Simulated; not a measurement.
**Effect of biaxial strain +1.50 %, plane normal [001], relaxed out of plane on NaF**

The reference is NaF in the rock salt structure (space group Fm-3m, No. 225; a = 4.7012 Å). Axes: x, y, z lie along the cube axes.

One thing is altered: biaxial strain +1.50 %, plane normal [001], relaxed out of plane (Cartesian); in-plane vectors clamped, the third vector and the atoms free.

Computed with an electronic-structure code, PBE, PAW, cutoff 420 eV, no spin-orbit coupling. k-mesh 12×12×12 (Γ-centred); smearing 0.05 eV (Fermi–Dirac).

| quantity | base | changed | shift |
|---|---|---|---|
| volume per atom | 12.99 Å³ | 13.28 Å³ | +0.297 Å³ |
| shortest interatomic distance | 2.351 Å | 2.334 Å | -0.017 Å |
| energy relative to the base (free energy F) | 0 meV/atom | +1.7 meV/atom | +1.7 meV/atom |
| band gap | 6.09 eV | 5.97 eV | -0.12 eV |
| gap character | direct at Γ | direct at Γ | – |
| electron mass | 0.56 mₑ (at Γ) | 0.57 mₑ (at Γ) | – |
| valence-band top at Γ (three highest levels, from the VBM) | 0.00, 0.00, 0.00 eV | 0.00, 0.00, -0.01 eV | – |
| out-of-plane strain | – | -0.71 % | – |
| ratio −ε⊥/ε∥ | – | 0.48 | – |
| mean in-plane stress (compression positive) | – | -1.4 GPa | – |

Final structure (turned so that z lies along the plane normal):

```
NaF
1.0
    3.37410     0.00000     0.00000
    0.00000     3.37410     0.00000
    1.68705    -1.68705     2.33382
Na F
1 1
Direct
  0.00000   0.00000   0.00000
  0.50000   0.50000   0.00000
```

Masses are band curvatures over ±0.01 Å⁻¹ around the edge. Stability against distortions was not tested. Labels are those of the standard path for the cell's own space group.
